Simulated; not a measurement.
# Effect of 7 layers on hypothetical rock salt MoP

Take MoP in the rock salt structure (space group Fm-3m, No. 225; a = 4.901 Å; a hypothetical phase, not in the database extracts checked) as the base. Axes: x, y, z lie along the cube axes.

One thing is altered: a free-standing slab of 7 layers (14 atoms, 2 a layer) is cut normal to the z axis, with 15 Å of vacuum and the in-plane cell held at bulk.

Calculations: PBEsol (PAW; 420 eV plane waves; scalar-relativistic without spin-orbit coupling). Settings: 13×13×1 k-points, 0.05 eV Fermi–Dirac smearing, for the changed cell.

* **Layer's space group (with vacuum)**: P4/mmm (No. 123)
* **Shortest interatomic distance**: 2.253 Å (base 2.450 Å)
* **Band gap**: zero (base zero)
* **Thickness between the outermost nuclei**: 16.00 Å
* **Change of the spacing d12 (between the mean heights of the two outer layers' atoms) from its bulk value of 2.450 Å**: +0.5 %; this mean hides a strong buckling, with Mo and P at different heights in every layer but the middle one

Final structure:

```yaml
crystal:
  lattice:
    - [3.46544, 0.00000, 0.00000]
    - [0.00000, 3.46544, 0.00000]
    - [0.00000, 0.00000, 29.70261]
  atoms:
    - { symbol: P, position: [0.25000, 0.75000, 0.23063] }
    - { symbol: Mo, position: [0.75000, 0.25000, 0.25303] }
    - { symbol: P, position: [0.75000, 0.25000, 0.33470] }
    - { symbol: Mo, position: [0.25000, 0.75000, 0.31482] }
    - { symbol: P, position: [0.25000, 0.75000, 0.40061] }
    - { symbol: Mo, position: [0.75000, 0.25000, 0.42415] }
    - { symbol: P, position: [0.75000, 0.25000, 0.50000] }
    - { symbol: Mo, position: [0.25000, 0.75000, 0.50000] }
    - { symbol: P, position: [0.25000, 0.75000, 0.59939] }
    - { symbol: Mo, position: [0.75000, 0.25000, 0.57585] }
    - { symbol: P, position: [0.75000, 0.25000, 0.66530] }
    - { symbol: Mo, position: [0.25000, 0.75000, 0.68518] }
    - { symbol: P, position: [0.25000, 0.75000, 0.76937] }
    - { symbol: Mo, position: [0.75000, 0.25000, 0.74697] }
```

The relaxed slab has a lower energy per atom than the bulk base despite its two surfaces, so the rock salt phase is unstable here and the buckling is no mere surface relaxation. Stability of the slab against further distortions was not tested. All final runs are without spin polarisation. An odd electron count without spin: MoP. MoP has a high density of states at the Fermi level and may be magnetic at this level.
